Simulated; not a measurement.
LiCl (Fm-3m), PBEsol, rigid bands run with an electronic-structure code. Band gap 6.35 eV, N_c = 8.12e18 cm⁻³ and N_v = 8.81e20 cm⁻³ at 300 K, conductivity masses of 0.476 mₑ (electrons) and 1.67 mₑ (holes). Take k_BT = 0.02585 eV.

Question: A film of it is 3 nm thick. Estimate the confinement energies in an infinite well.

Answer: ħ²π²/(2m t²) = 0.376 eV·nm²/(m/mₑ × t²) gives 87.8 meV for electrons and 25.0 meV for holes, so the gap would widen to about 6.46 eV. Finite barriers and nonparabolic bands lower this, and with several valleys or bands the heaviest mass along the normal sets the lowest level, not this average.

Question: Find the intrinsic carrier density and the intrinsic Fermi level.

Answer: n_i = √(N_c N_v) exp(−E_g/2k_BT) = 8.46e19 × exp(−122.81) = 3.9e-34 cm⁻³. The level lies (k_BT/2) ln(N_v/N_c) = 61 meV from mid-gap (positive towards the conduction band). Each 0.1 eV added to the gap lowers n_i by a factor of 6.9.

Question: What thermal injection velocity √(2k_BT/πm) limits a ballistic channel?

Answer: 7.80e6 cm/s for electrons and 4.16e6 cm/s for holes, a ratio of √(m_h/m_e) = 1.87, for dilute carriers.

Rigid bands with the computed gap; masses take one relaxation time for all states. PBEsol strongly underestimates the gaps of ionic insulators, so the true intrinsic density is lower by many orders of magnitude. Holes in alkali halides self-trap as small polarons, so the hole figures describe the rigid bands and not real hole transport. Spin-orbit coupling is left out; where it splits the top of the valence band, N_v and the p-type Seebeck coefficient come out somewhat high without it.
